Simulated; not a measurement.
**A computed series for ScCuO2: response to strain**

Base system: ScCuO2 (space group P6_3/mmc, No. 194; a = 3.203 Å, c = 11.284 Å). Axes: x lies along a and z along c of the hexagonal cell.

Strains are applied to the cell and any free atomic positions relax.

Levels (PAW): PBEsol (420 eV, no SOC); r2SCAN (500 eV, no SOC); HSE06 (420 eV, no spin-orbit coupling).

Band gaps by level, all at the geometries relaxed with PBEsol:

```tsv
case	PBEsol	r2SCAN	HSE06
base	2.33 eV	2.58 eV	3.68 eV
isotropic strain −3.20 %	2.32 eV	2.57 eV	3.60 eV
isotropic strain −1.70 %	2.32 eV	2.58 eV	3.64 eV
isotropic strain +1.06 %	2.33 eV	2.57 eV	3.70 eV
uniaxial strain ε_yy = −0.83 %	2.30 eV	2.55 eV	3.65 eV
```

Single points use the geometry relaxed with PBEsol. The hybrid gap comes from the SCF mesh plus the semilocal run's edge points and a few special points and is an upper bound. Whether these cells are dynamically stable was not tested. No Hubbard U is applied. All final runs are without spin polarisation.
